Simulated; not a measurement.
We consider GeS2 (I-42d, No. 122, 6 atoms in the cell; start mp-7582), described by HSE06 (PAW).

Settings: plane-wave cutoff 460 eV, 6×6×6 k mesh, Fermi–Dirac smearing 0.01 eV, scalar-relativistic PAW data made under PBE.

Cell (relaxed with PBEsol):

```cif
data_Ge4S8
_chemical_formula_sum 'Ge4 S8'
_space_group_name_H-M_alt 'I-42d'
_space_group_IT_number 122
_space_group_name_Hall 'I -4 2bw'
_cell_length_a 5.59459
_cell_length_b 5.59459
_cell_length_c 9.00017
_cell_angle_alpha 90.000
_cell_angle_beta 90.000
_cell_angle_gamma 90.000
loop_
_atom_site_label
_atom_site_type_symbol
_atom_site_symmetry_multiplicity
_atom_site_Wyckoff_symbol
_atom_site_fract_x
_atom_site_fract_y
_atom_site_fract_z
_atom_site_occupancy
Ge1 Ge 4 a 0.00000 0.00000 0.00000 1
S1 S 8 d 0.25000 0.26297 0.37500 1
```
(The calculation used a cell of 6 atoms; values per cell refer to that cell.)

### Question
Estimate the band gap and smallest direct gap on the k points sampled that the calculation returns.

### Answer

band gap: 3.54 eV (on the SCF k mesh) (indirect)
smallest direct gap on the k points sampled: 3.79 eV

Note: cell and atoms aren't relaxed at this level (largest force component 0.26 eV/Å).

Spin–orbit coupling is not included.

Computed values are for the static lattice.

A start named mp-… is a Materials Project structure, which need not be a measured phase.
